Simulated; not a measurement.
Al: response to strain

Consider Al in the fcc (Cu type) structure (space group Fm-3m, No. 225; relaxed with 0.1 eV smearing).

```xyz
1
Lattice="0.0000 2.0077 2.0077 2.0077 0.0000 2.0077 2.0077 2.0077 0.0000" Properties=species:S:1:pos:R:3 pbc="T T T"
Al     0.0000     0.0000     0.0000
```

Cartesian axes are those of the cell as printed.

Strains are applied to the cell and any free atomic positions relax; under biaxial strain the out-of-plane vector relaxes too.

Calculations: PBEsol (PAW, no spin-orbit coupling).

Notes on the quantities. energy relative to the base: free energy F.

```tsv
variant	ratio −ε⊥/ε∥	energy relative to the base
base	–	0 meV/atom
biaxial strain −3.00 %, plane normal [001], relaxed out of plane	1.09	+11 meV/atom
biaxial strain −2.00 %, plane normal [001], relaxed out of plane	1.14	+4.6 meV/atom
biaxial strain −1.00 %, plane normal [001], relaxed out of plane	1.18	+1.1 meV/atom
biaxial strain −0.50 %, plane normal [001], relaxed out of plane	–	+0.3 meV/atom
biaxial strain +0.50 %, plane normal [001], relaxed out of plane	–	+0.2 meV/atom
biaxial strain +1.00 %, plane normal [001], relaxed out of plane	1.13	+1.0 meV/atom
biaxial strain +1.50 %, plane normal [001], relaxed out of plane	1.08	+2.2 meV/atom
biaxial strain +2.50 %, plane normal [001], relaxed out of plane	1.03	+6.3 meV/atom
biaxial strain +3.00 %, plane normal [001], relaxed out of plane	1.02	+9.0 meV/atom
```

No phonon test of stability was made.
